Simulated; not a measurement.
A periodic model of liquid or glassy (it is in mid-quench) germanium oxide (Ge18O36): The frame is taken from the quench, at a set temperature of 1667 K (mean kinetic temperature of the ramp that ends there 1619 K), run with the CHGNet potential and a short-range wall. O atoms were pushed apart under 1.9 Å during the dynamics, to hinder bonds among them. The volume is set by the preparation, not predicted. It is a model cell: composition and starting density were chosen by hand, and all elements were melted together. The stretch lasted under a few ps.

```
CELL_PARAMETERS angstrom
      9.44892     0.00000     0.00000
      0.00000     9.44892     0.00000
      0.00000     0.00000     9.44892
ATOMIC_POSITIONS crystal
  Ge 0.01233 0.98242 0.90180
  Ge 0.90133 0.99394 0.59840
  Ge 0.31110 0.54497 0.88353
  Ge 0.85495 0.14530 0.09487
  Ge 0.50271 0.30042 0.41271
  Ge 0.54293 0.47543 0.71526
  Ge 0.24384 0.69138 0.33500
  Ge 0.44145 0.82033 0.03510
  Ge 0.51262 0.12418 0.16523
  Ge 0.86198 0.34601 0.61607
  Ge 0.08514 0.55881 0.61766
  Ge 0.54739 0.63573 0.30888
  Ge 0.29615 0.38726 0.21577
  Ge 0.89326 0.72904 0.02418
  Ge 0.00377 0.41533 0.04645
  Ge 0.99414 0.92875 0.29389
  Ge 0.72808 0.87533 0.84640
  Ge 0.76090 0.60661 0.54955
  O  0.93282 0.62959 0.66746
  O  0.34302 0.55313 0.21929
  O  0.11338 0.32487 0.17477
  O  0.91925 0.09579 0.26695
  O  0.31461 0.28258 0.37902
  O  0.67919 0.13495 0.07297
  O  0.20736 0.60767 0.73748
  O  0.39441 0.97988 0.14130
  O  0.75853 0.69842 0.88201
  O  0.72710 0.40395 0.74178
  O  0.16137 0.83693 0.25877
  O  0.58674 0.62084 0.62488
  O  0.69143 0.73505 0.39690
  O  0.84792 0.46855 0.46482
  O  0.15746 0.43778 0.94143
  O  0.87038 0.54570 0.07638
  O  0.85347 0.30891 0.05045
  O  0.86199 0.16802 0.54802
  O  0.33925 0.70174 0.97708
  O  0.01011 0.90071 0.47981
  O  0.42007 0.28930 0.09864
  O  0.58872 0.46038 0.35312
  O  0.04344 0.00277 0.72917
  O  0.50006 0.33093 0.61526
  O  0.54575 0.13487 0.34682
  O  0.53850 0.88396 0.88435
  O  0.12400 0.59383 0.43769
  O  0.47391 0.48309 0.89361
  O  0.03598 0.37886 0.63852
  O  0.04294 0.12316 0.00607
  O  0.40562 0.70270 0.41955
  O  0.04690 0.78862 0.92929
  O  0.77523 0.87909 0.65761
  O  0.86288 0.80876 0.21504
  O  0.82982 0.96818 0.96349
  O  0.56847 0.72165 0.13696
```

Computed with PBE, scalar-relativistic without spin-orbit coupling (plane waves to 420 eV, PAW). Sampling: the zone centre alone; Fermi-Dirac width 0.1 eV; no spin polarisation.

Task: What static pressure (without the ions' kinetic part) does the frame have on this sampling and cutoff?

Result: 5.62 GPa

Task: Predict the force on each atom.

Result: 
| atom | Fx | Fy | Fz |
|---|---|---|---|
| Ge1 | 2.14 | -2.61 | 0.44 |
| Ge2 | 2.64 | 1.27 | -0.29 |
| Ge3 | -7.07 | 1.33 | 0.32 |
| Ge4 | 2.87 | -4.24 | 2.20 |
| Ge5 | -1.74 | 1.82 | 2.87 |
| Ge6 | 2.77 | -3.28 | 1.70 |
| Ge7 | -0.46 | -0.50 | 1.04 |
| Ge8 | 5.56 | 4.71 | 2.42 |
| Ge9 | -0.42 | 1.48 | -2.33 |
| Ge10 | -1.83 | -0.56 | -0.67 |
| Ge11 | 0.67 | -1.71 | -2.00 |
| Ge12 | 1.24 | 2.77 | 0.04 |
| Ge13 | -3.12 | -7.98 | -0.82 |
| Ge14 | -0.71 | -2.10 | 2.44 |
| Ge15 | 1.15 | 0.24 | 1.47 |
| Ge16 | -0.73 | -2.56 | -0.01 |
| Ge17 | -5.40 | -1.80 | -2.72 |
| Ge18 | 0.91 | 3.61 | -1.55 |
| O19 | -4.76 | 2.72 | 0.10 |
| O20 | -0.36 | 4.52 | -0.29 |
| O21 | 0.92 | 1.61 | 1.32 |
| O22 | 0.09 | 0.16 | -0.09 |
| O23 | 0.66 | 1.69 | -0.46 |
| O24 | -5.13 | -0.97 | 0.71 |
| O25 | 3.24 | 0.79 | 0.70 |
| O26 | 0.39 | -1.11 | -1.05 |
| O27 | 1.11 | 0.49 | 1.62 |
| O28 | 1.21 | -0.27 | -0.28 |
| O29 | 0.35 | 0.36 | -0.90 |
| O30 | 0.35 | 2.30 | -0.43 |
| O31 | 0.56 | -2.41 | 1.74 |
| O32 | -0.99 | -1.75 | -0.15 |
| O33 | 1.47 | 0.91 | -0.78 |
| O34 | 2.05 | 1.94 | -0.12 |
| O35 | -0.01 | 4.29 | -2.10 |
| O36 | -0.91 | 0.22 | 0.38 |
| O37 | -5.10 | -3.00 | -1.83 |
| O38 | -0.69 | 0.47 | -0.86 |
| O39 | 0.29 | -0.77 | 1.34 |
| O40 | -0.16 | -1.77 | -0.15 |
| O41 | -0.29 | 0.68 | -2.04 |
| O42 | -1.34 | -1.92 | -2.71 |
| O43 | 1.48 | -0.49 | 1.01 |
| O44 | 0.96 | 0.90 | -0.57 |
| O45 | 0.30 | -0.07 | -0.50 |
| O46 | 3.05 | -1.67 | -1.80 |
| O47 | 2.75 | -1.09 | 1.14 |
| O48 | -0.05 | 0.05 | 0.97 |
| O49 | 0.21 | 0.98 | 0.25 |
| O50 | -0.32 | 1.40 | 0.70 |
| O51 | -1.97 | 0.14 | 1.73 |
| O52 | 1.59 | 0.19 | -2.37 |
| O53 | 0.77 | 0.95 | 0.20 |
| O54 | -0.16 | -0.33 | 1.01 |
(forces in eV/Å)
